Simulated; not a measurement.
Surface: alpha-Al2O3(0001), fully hydroxylated, (sqrt3 x sqrt3)R30 cell, 3 oxygen layers, lowest OH layer fixed; cell 8.3 x 8.3 Å at 120°; about 4 Å thick over the host's atoms, 18 atoms held. Calculation: PBE-D3(BJ) (plane waves to 420 eV, PAW). Sampling: 1x1x1 k points. The slab states were run without spin polarisation. No Hubbard U. Results hold for this slab, coverage and mesh. Energies are static: no zero-point or thermal part. Each state was relaxed from one prepared geometry.

One H2 a cell is brought to the surface left by an earlier step (MoF6 exchanges a ligand with a surface O-H group and HF forms), after HF has left. Relaxed result near the molecule:

```csv
atom,x (Å),y (Å),z (Å)
O(0),-6.441,5.468,6.142
O(1),-1.800,2.886,6.141
O(2),-4.116,6.977,6.169
O(3),-4.118,4.330,6.779
O(4),-6.361,8.319,6.162
O(6),-1.685,5.420,6.077
O(7),-4.058,1.292,6.151
O(8),-6.484,2.816,6.159
H(48),-6.399,5.468,7.112
H(50),-3.144,6.997,6.254
H(52),-5.987,8.432,7.051
H(54),-1.735,5.157,7.011
H(55),-4.607,2.095,6.175
H(56),-6.502,2.911,7.126
Mo(a0),-4.100,4.192,8.558
F(a1),-3.114,2.640,8.701
F(a2),-5.355,5.620,8.641
F(a3),-2.546,5.257,8.649
F(a4),-5.635,3.067,8.664
F(a5),-4.118,4.368,10.427
H(c0),-5.212,8.062,8.936
H(c1),-5.195,8.817,8.954
```

What is the adsorption energy against the free H2 and the slab before, and how much of it is dispersion?

-0.15 eV (negative: bound); the D3 term gives -0.09 eV of it. Its closest contacts to the rest of the cell: H(c0)...H(52) 2.07 Å, H(c1)...H(52) 2.10 Å, H(c0)...F(a2) 2.46 Å.
